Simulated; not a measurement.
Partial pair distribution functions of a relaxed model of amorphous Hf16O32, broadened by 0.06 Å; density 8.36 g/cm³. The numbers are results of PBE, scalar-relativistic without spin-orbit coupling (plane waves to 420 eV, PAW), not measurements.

It comes from a melt-quench run on a machine-learned potential (CHGNet), relaxed afterwards by DFT. O atoms were pushed apart under 1.9 Å during the dynamics, to hinder bonds among them. The hot cell started wider than the set density and was brought back towards it in steps. It is the lowest in DFT energy of 4 quenches. It is a model cell: composition and starting density were chosen by hand, and all elements were melted together. No dispersion term was used. Its density started from a set value of 8.36 and ended at 8.36 g/cm³. Cooling (nominally 240 K/ps over its main leg) ran many orders faster than in experiment, which tends to leave more defects and strain. One small periodic cell is one sample of the glass; other quenches scatter about these values. The volume was held where the preparation left it, at a PBE pressure of -2.1 GPa (tension). Stress components on the final sampling reach 4.1 GPa.

```
r (Å)  g Hf-O  g Hf-Hf  g O-O
-----  ------  -------  -----
1.75     0.01     0.00   0.00
1.85     0.42     0.00   0.00
1.95     3.16     0.00   0.00
2.05     6.89     0.00   0.00
2.15     6.37     0.00   0.00
2.25     3.33     0.00   0.01
2.35     1.26     0.00   0.13
2.45     0.54     0.00   0.84
2.55     0.15     0.00   1.78
2.65     0.18     0.00   2.27
2.75     0.24     0.00   2.30
2.85     0.20     0.00   1.73
2.95     0.05     0.03   1.97
3.05     0.08     0.43   1.86
3.15     0.17     1.01   1.90
3.25     0.29     2.27   1.16
3.35     0.44     2.35   1.04
3.45     0.51     2.87   1.21
3.55     0.70     2.60   0.79
3.65     0.62     2.51   0.63
3.75     0.76     1.97   0.64
3.85     0.79     1.42   0.64
3.95     0.95     2.00   0.97
4.05     1.06     1.71   0.84
4.15     1.07     1.45   0.91
4.25     1.11     0.62   0.84
4.35     1.35     0.14   0.70
```

Within 2.92 Å each Hf has 6.31 O neighbours on average.
